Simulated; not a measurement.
A 120-atom cell of Mo on the Al site in corundum, charge +1, off equilibrium (a step of a relaxation). Level of theory: PBE, PAW (plane waves to 420 eV). 2×2×2 Γ-centred k-points, spin-polarised from a moment of 2 μB. The relaxation began from the geometry relaxed at the charge before, with small random moves.

```
120
Lattice="9.618 0.000 0.000 -4.809 8.329 0.000 0.000 0.000 13.125" Properties=species:S:1:pos:R:3 pbc="T T T"
Mo    -0.001     0.022     1.979
Al     0.020     0.002     4.744
Al     0.002    -0.005     8.504
Al     0.000     0.015    11.198
Al    -0.037     2.820     0.170
Al     0.027     2.804     4.154
Al     0.004     2.783     6.840
Al    -0.003     2.779    10.655
Al     2.503     1.399     2.453
Al     2.411     1.392     6.325
Al     2.402     1.386     8.998
Al     2.467     1.391    12.832
O     -0.794     1.312     3.349
O     -1.671     2.892     9.835
O     -0.748     1.520    12.023
O     -1.468     2.782     5.475
O      1.526     0.052     3.351
O      0.734     1.268     9.848
O      0.754     1.500     5.490
O     -0.746     4.065    12.011
O      1.673     0.112     7.663
O      0.884     1.443     1.063
O      1.462     2.770    12.025
O      0.743     4.055     5.470
O      3.121     0.146     1.112
O      1.668     2.665     7.660
O      3.335     0.004     9.841
O      1.639     2.881     3.275
O      3.875     1.391     7.654
O      3.125     2.661     1.092
Al    -2.390     4.170     1.934
Al    -2.404     4.153     4.630
Al    -2.404     4.170     8.492
Al    -2.411     4.173    11.160
Al    -2.390     6.928     0.188
Al    -2.349     6.919     4.149
Al    -2.400     6.942     6.833
Al    -2.410     6.941    10.662
Al    -0.004     5.551     2.429
Al     0.002     5.549     6.318
Al    -0.001     5.558     8.994
Al    -0.006     5.557    12.868
O     -3.163     5.439     3.269
O     -4.073     7.055     9.840
O     -3.143     5.668    12.020
O     -3.882     6.943     5.491
O     -0.937     4.176     3.284
O     -1.672     5.444     9.838
O     -1.668     5.659     5.470
O     -3.131     8.217    12.045
O     -0.736     4.283     7.655
O     -1.469     5.552     1.083
O     -0.929     6.951    12.024
O     -1.658     8.211     5.471
O      0.728     4.277     1.077
O     -0.734     6.825     7.653
O      0.930     4.165     9.839
O     -0.736     7.054     3.275
O      1.471     5.553     7.656
O      0.729     6.821     1.079
Al     4.816    -0.022     1.935
Al     4.814     0.011     4.635
Al     4.806     0.002     8.488
Al     4.813    -0.007    11.158
Al     4.807     2.785     0.239
Al     4.810     2.781     4.170
Al     4.807     2.777     6.833
Al     4.809     2.773    10.667
Al     7.118     1.421     2.437
Al     7.210     1.403     6.327
Al     7.213     1.392     8.995
Al     7.160     1.405    12.808
O      4.113     1.281     3.297
O      3.135     2.893     9.845
O      4.093     1.504    12.022
O      3.334     2.771     5.473
O      6.282    -0.003     3.282
O      5.545     1.277     9.840
O      5.550     1.504     5.473
O      4.062     4.043    12.025
O      6.479     0.115     7.653
O      5.723     1.384     1.093
O      6.272     2.788    12.019
O      5.542     4.052     5.478
O      7.861     0.061     1.051
O      6.475     2.663     7.660
O      8.146     0.001     9.845
O      6.461     2.910     3.288
O      8.688     1.385     7.657
O      7.923     2.658     1.095
Al     2.380     4.172     1.935
Al     2.414     4.163     4.633
Al     2.401     4.168     8.493
Al     2.399     4.165    11.162
Al     2.363     6.908     0.212
Al     2.348     6.927     4.170
Al     2.404     6.945     6.833
Al     2.407     6.942    10.653
Al     4.829     5.464     2.421
Al     4.802     5.545     6.325
Al     4.811     5.551     9.002
Al     4.783     5.528    12.815
O      1.665     5.445     3.281
O      0.732     7.055     9.834
O      1.661     5.662    12.019
O      0.925     6.941     5.469
O      3.863     4.136     3.288
O      3.138     5.440     9.839
O      3.137     5.664     5.474
O      1.663     8.214    12.014
O      4.072     4.281     7.661
O      3.338     5.524     1.099
O      3.894     6.925    12.029
O      3.133     8.199     5.470
O      5.547     4.270     1.091
O      4.072     6.830     7.658
O      5.739     4.167     9.841
O      4.091     7.005     3.314
O      6.280     5.553     7.658
O      5.569     6.761     1.061
```

Question: Which atoms (counted from 1) feel the largest forces, and how much energy is released by the end of this relaxation?

Answer: 
| atom | Fx | Fy | Fz | size (eV/Å) |
|---|---|---|---|---|
| O22 | 0.70 | 0.65 | -0.52 | 1.09 |
| Al72 | 0.54 | -0.30 | 0.78 | 0.99 |
| Al12 | -0.72 | 0.27 | 0.44 | 0.89 |
| Al96 | 0.77 | 0.09 | -0.35 | 0.85 |
| Al102 | 0.32 | 0.15 | 0.72 | 0.80 |
Relaxation lowers the energy by 0.28 eV.
